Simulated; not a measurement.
What biaxial strain +3.00 %, plane normal [001], relaxed out of plane does to SrTiO3

Start from SrTiO$_{3}$ in the cubic perovskite structure (space group Pm-3m, No. 221; a = 3.936 Å). Axes: x, y, z lie along the cube axes.

Now apply this change: tensile biaxial strain of 3.00 % in the plane normal to [001], as in epitaxy on a mismatched substrate; the out-of-plane cell vector and the atoms relax.

The values are results of PBE, PAW, 420 eV (no spin-orbit coupling), not measurements. Γ-centred 8×8×8 mesh, Fermi–Dirac width 0.05 eV.

```tsv
quantity	base	changed	shift
shortest interatomic distance	1.968 Å	1.935 Å	-0.033 Å
energy relative to the base (free energy F)	0 meV/atom	+22 meV/atom	+22 meV/atom
pressure (mean of the normal stresses, compression positive)	0.01 GPa	-6.01 GPa	-6.012 GPa
band gap	1.84 eV	1.70 eV	-0.14 eV
gap character	–	indirect, A → Γ	–
smallest direct gap	2.20 eV	2.07 eV	-0.13 eV
out-of-plane strain	–	-1.70 %	–
ratio −ε⊥/ε∥	–	0.57	–
```

Final structure (turned so that z lies along the plane normal):

```xyz
5
Lattice="4.0545 0.0000 0.0000 0.0000 4.0545 0.0000 0.0000 0.0000 3.8697" Properties=species:S:1:pos:R:3 pbc="T T T"
Sr     0.0000     0.0000     0.0000
Ti     2.0273     2.0273     1.9348
O      2.0273     0.0000     1.9348
O      0.0000     2.0273     1.9348
O      2.0273     2.0273     0.0000
```

No phonon test of stability was made. The final runs are not spin-polarised. Many cubic perovskites are stable only at high temperature; tilts and polar distortions were not tested. k-point labels follow each cell's own Brillouin zone.
